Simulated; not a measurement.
The starting structures come from a database of crystals and need not be the phases stable at ambient conditions.

Given:

```
NiPt
1.0
    2.70994     0.00000     0.00000
    0.00000     2.70994     0.00000
    0.00000     0.00000     3.57832
Ni Pt
1 1
Cartesian
  1.35497   1.35497   1.78916
  0.00000   0.00000   0.00000
```

Space group of this cell: P4/mmm. The cell is taken as given; by PBEsol its mean pressure is -5.5 GPa.

Signs of the converged moments (0: under 0.4 μB), in the order of the atoms: + 0.

Level of theory: PBEsol with self-consistent spin-orbit coupling (plane waves, PAW).

Varied: the period of the mesh. Costs are rough processor-time ratios of whole runs on one shared host; the tightest setting serves as the reference and is not exact either. The collinear order is imposed.

```csv
setting,rough cost against the tightest,anisotropy energy E(a) − E(c) a cell (meV)
10×10×8,about 1/9,1.38
12×12×10,about 1/3,1.10
16×16×12,about 1/3,0.87
20×20×14,within a factor of 2,0.96
24×24×18,1,0.98
```

Task: Which is the loosest setting from which on the anisotropy energy E(a) − E(c) a cell stays within 0.029 meV of the tightest one?

Result: 20×20×14; its cost against the tightest setting's is within a factor of 2. The loosest setting misses by 0.40 meV.
